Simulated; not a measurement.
# What Si interstitial (started 1.78 Å from the nearest host atom), symmetric start does to SiC

The reference is a 16-atom supercell of SiC in the zinc blende structure (space group F-43m, No. 216; a = 4.3563 Å) at its relaxed geometry.

It is then changed as follows: a neutral Si interstitial (started 1.78 Å from the nearest host atom), symmetric start, atoms relaxed at fixed cell.

Computed with r2SCAN (PAW; 500 eV plane waves; without spin-orbit coupling). Γ-centred 5×5×5 mesh, Fermi–Dirac width 0.01 eV.

```yaml
pressure: 14.9 GPa (base 0.0 GPa)
largest_displacement_of_a_host_atom_from_its_site_in_the_perfect_cell: 0.14 Å
final_site_of_the_added_atom: 4 C at 1.86 Å and 6 Si at 2.32 Å
```

Cost of the whole job for the changed cell (relaxation, final SCF and bands): roughly 10 core-minutes.

Other magnetic orders, which the real material may have, were not ruled out. In so small a cell the defect repeats every few ångströms: this is an ordered compound, not a dilute defect. The mesh was chosen for an insulator and is coarse for the gapless case. The added atom started on a threefold axis (R3m) and moved to a tetrahedral site (F-43m); no start of lower symmetry was tried, so it may sit on a saddle. Starting moments died away, wholly or in part, for Si interstitial (started 1.78 Å from the nearest host atom); another magnetic solution may exist. The defect cell is spin-polarised and ends with 0.4 μB, a fractional moment that hangs on the mesh and smearing.
